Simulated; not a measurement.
## MgSe, response to strain

Take MgSe in the rock salt structure (space group Fm-3m, No. 225; a = 5.391 Å) as the base. Axes: x, y, z lie along the cube axes.

Strains are applied to the cell and any free atomic positions relax; under biaxial strain the out-of-plane vector relaxes too.

Calculations: LDA (PAW, no spin-orbit coupling).

Candidates:
(a) biaxial strain +0.42 %, plane normal [111], relaxed out of plane
(b) biaxial strain −2.50 %, plane normal [111], relaxed out of plane
(c) biaxial strain +0.83 %, plane normal [111], relaxed out of plane
(d) biaxial strain +2.50 %, plane normal [111], relaxed out of plane
(e) biaxial strain −2.08 %, plane normal [111], relaxed out of plane

**Question.** Order them by out-of-plane strain, highest first.

**Answer.** (b) biaxial strain −2.50 %, plane normal [111], relaxed out of plane (+1.50 %), (e) biaxial strain −2.08 %, plane normal [111], relaxed out of plane (+1.25 %), (a) biaxial strain +0.42 %, plane normal [111], relaxed out of plane (-0.25 %), (c) biaxial strain +0.83 %, plane normal [111], relaxed out of plane (-0.49 %), (d) biaxial strain +2.50 %, plane normal [111], relaxed out of plane (-1.48 %)

Stability against distortions was not tested.
